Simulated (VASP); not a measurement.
MgS: stress against strain

MgS (rock salt, Fm-3m, 17.813 Å³/atom and stress up to 0.02 GPa in the relaxed cell, cube axes along x, y and z) under a strain ε along a cube axis (axis z), the other axes held. PBE in VASP (plane waves, PAW), 480 eV, 10×10×10 Γ-centred mesh, Gaussian smearing 0.05 eV; ions are relaxed, or left where forces stay under 0.02 eV/Å, within the symmetry of each cell. Stress is positive for a compressed cell.

Here s stands for strain and y for stress zz.

```
strain (%)  stress zz (GPa)
----------  ---------------
-3.00                     ?
-1.50                  2.28
-1.00                  1.47
-0.50                  0.70
0.00                  -0.02
0.50                  -0.70
1.00                  -1.34
1.50                  -1.94
```

The 7 complete rows are fitted with a straight line, y against s. Means: s 0, y 0.064. About the means, the sum of products is -9.8400 and the sum of squares of s is 7.0000; the slope is their ratio. Least squares gives y = 0.064 - 1.4057·s. Residuals (row less fit): 0.107, 0.000, -0.067, -0.084, -0.061, 0.002, 0.105; standard error 0.087 (degrees of freedom: 5). The slope gives the elastic constant C11 = 141 ± 3 GPa (± standard error of the fit, which holds the terms cut off).

Problem. What does the fit predict for y at s = -3.00, and how far is the calculated value from it?

Solution. y = 0.064 - 1.4057 × (-3.0) = 4.281 GPa. The calculation gives 5.04 GPa, 0.759 GPa above the prediction (10.9 % of the range of y in the table). The row lies outside the fitted rows, so this is an extrapolation. From the scatter of the fitted rows alone, a prediction at this place has a standard error of 0.135 GPa, so the miss is 5.6 times that.

A polynomial of degree 2 through the 12 other runs of the series gives 4.99 there, so most of the miss is curvature that the fit leaves out. Rows are the converged runs of the series near zero and its far end, less any whose ions stayed unrelaxed beside relaxed ones; series whose fitted rows scatter by over a few per cent of the range, as at a crossing or softening among them, aren't shown in this form. Most that stay on the fit to the last digits aren't either.
